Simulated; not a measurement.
Cl on the 1x1 (110) surface of bcc Ta, one in a 2x2 cell: adsorption energies (eV for each) against ½ Cl2(g) (plane waves, PAW). Structures relaxed with PBE; the other functionals are single points on them, with slab and gas at the same level. No dispersion, zero-point or thermal terms. Rows are starts at which the adsorbate stayed.

Slab: 16 Ta atoms and one Cl, 6.8 Å thick at the start under the adsorbate (thin: gaps and levels are the slab's own); k 5x5x1, smearing 0.1 eV, dipole-corrected; 8 atoms held, the rest relaxed; each run with such symmetry as its start has; no spin, no spin-orbit, no U, no dispersion correction.

```tsv
site	PBE	RPBE	r2SCAN
top Ta	-2.35	-2.25	-2.62
hollow Ta-Ta-Ta	-3.20	-2.97	-3.64
bridge Ta-Ta (span 2.9 Å)	-2.81	-2.62	-3.18
bridge Ta-Ta (span 3.3 Å)	-3.19	-2.95	-3.64
```

RPBE moves the energies by 0.19 eV on average against PBE, and the two lowest sites lie within 0.02 eV of each other at both levels. r2SCAN moves the energies by -0.39 eV on average against PBE, and the same two sites again lie within 0.02 eV of each other, too close to rank.

The program is a first-principles code.
